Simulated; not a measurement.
H2O on the 1x1 (10-10) surface of wurtzite GaN (cut with top plane Ga + N), one in a 2x1 cell, energies for each (33.7 Å²). Energies are against H2O(g), without zero-point or thermal terms; each row is named by its start (#2, #3: further inequivalent places of a kind).

The numbers are results of PBE with D3(BJ) dispersion (plane waves to 420 eV, PAW), not measurements.

Set-up: 35 atoms, 9.3 Å thick at the start under the adsorbate (thin: gaps and levels are the slab's own); mesh 3x4x1; 0.01 eV smearing; dipole correction on; 16 atoms held, the rest relaxed; each run with such symmetry as its start has; no spin, no spin-orbit, no U.

A negative adsorption energy means that the adsorbate is more stable on the surface than in its reference. Heights count from the host atoms within 0.3 Å of the top one.

| starting site | E_ads (eV) | height (Å) | nearest host atom (Å) | bonded to | change of the vacuum step (eV) | lateral drift (Å) |
|---|---|---|---|---|---|---|
| top N (the adsorbate came apart) | -2.33 | 1.71 | Ga 1.84 | Ga + N | -0.14 | 2.5 |
| top Ga | -0.81 | 2.06 | Ga 2.15 | Ga | -0.97 | 0.1 |
| top Ga #2 (the adsorbate came apart) | -2.33 | 1.71 | Ga 1.84 | Ga + N | -0.13 | 2.4 |
| hollow Ga-Ga-N-N | -0.81 | 2.07 | Ga 2.15 | Ga | -0.96 | 1.6 |
| hollow beside Ga (the adsorbate came apart) | -2.33 | 1.71 | Ga 1.84 | Ga + N | -0.14 | 1.4 |
